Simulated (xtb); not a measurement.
xtb 6.7.1, GFN1-xTB: Ca(hfac)2(dme), 45 atoms. The geometry is a generated start, not checked to be a minimum at this level.

```json
{
 "run_flags": "--grad",
 "method": "GFN1-xTB",
 "--acc": "1 (default)",
 "--etemp (K)": "300 (default)",
 "basis_functions": "162",
 "valence_electrons": "190"
}
```

One run each on 1 thread. Values of broydamp tried: 0.02, 0.05, 0.1, 0.2, 0.4 (default), 0.6, 0.8, 1.

### Question
How does the count of SCC iterations change with broydamp, and where is it least?

### Answer
Fewest SCC iterations: 0.4 (default) with 11. The count rises to 19 at 0.02. All converge to one solution.

| broydamp | SCC iterations | end |
|---|---|---|
| 0.02 | 19 | same solution |
| 0.05 | 17 | same solution |
| 0.1 | 15 | same solution |
| 0.2 | 13 | same solution |
| 0.4 (default) | 11 | same solution |
| 0.6 | 13 | same solution |
| 0.8 | 14 | same solution |
| 1 | 14 | same solution |
